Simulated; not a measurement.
Data:

```yaml
crystal:
  lattice:
    - [0.00000, 2.97100, 2.97100]
    - [2.97100, 0.00000, 2.97100]
    - [2.97100, 2.97100, 0.00000]
  atoms:
    - { symbol: In, position: [0.00000, 0.00000, 0.00000] }
    - { symbol: As, position: [0.25000, 0.25000, 0.25000] }
```

All values below come from PBE with spin-orbit coupling, rigid bands (plane waves, PAW). Condition of this run: hydrostatic pressure of 4.8 GPa (compression positive) (the target of the relaxation). Cell: cell and atoms relaxed with PBEsol, then loaded as said.

**Question.** Is this a good metal at this level?

**Answer.** No. No gap shows, but r2SCAN opens one on the same cell, so the missing gap may be the functional's error (that test had no spin-orbit coupling). N(E_F) = 0.00089 states/eV a cell at 300 K and the Drude plasma energy along the best axis is 0.125 eV, tens of times under that of a simple or noble metal.
